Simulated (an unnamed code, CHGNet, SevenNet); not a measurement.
# Lattice parameter c of AlB2-type YGa₂ at several levels of theory

No measured value is used here.

```json
[
 {"level (code)": "CHGNet 0.3.0", "value (Å)": "3.983"},
 {"level (code)": "SevenNet-0", "value (Å)": "4.122"},
 {"level (code)": "SevenNet-l3i5", "value (Å)": "4.141"},
 {"level (code)": "LDA (unnamed code)", "value (Å)": "3.981"},
 {"level (code)": "PBE (unnamed code)", "value (Å)": "…"},
 {"level (code)": "PBEsol (unnamed code)", "value (Å)": "…"}
]
```

Fill in the missing entries.


- PBE (unnamed code), value (Å): 4.103
- PBEsol (unnamed code), value (Å): 4.023

The unnamed code's density-functional and Hartree–Fock values are scalar-relativistic unless marked +SOC, with PAW data made under PBE.

Machine-learned potentials (CHGNet 0.3.0, SevenNet-0, SevenNet-l3i5) are trained on DFT data: a solid inside that data is no test of them.
